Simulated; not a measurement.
Results of r²SCAN-D4 (plane waves, PAW) for SrO2 (I4/mmm, No. 139; structure not from a measured cell).

Numerical settings: plane-wave cutoff 500 eV, 16×16×16 k mesh, gaussian smearing 0.02 eV, scalar-relativistic PAW data made under PBE.

Computed at the level's own relaxed cell.

### Question
Estimate the volume per atom, lattice constant a, c axis length and band gap that the calculation returns.

### Answer

- volume per atom = 13.81 Å³/atom
- lattice constant a = 3.530 Å
- c axis length = 6.651 Å
- band gap = 3.48 eV (on the SCF k mesh)

Note: the relaxation could not lower the start's symmetry, so the cell can be a saddle point above a distorted one.

Spin–orbit coupling is not included.

Static lattice: no zero-point or thermal effects.

It cost around 3.0 core-minutes (rough) of CPU time.
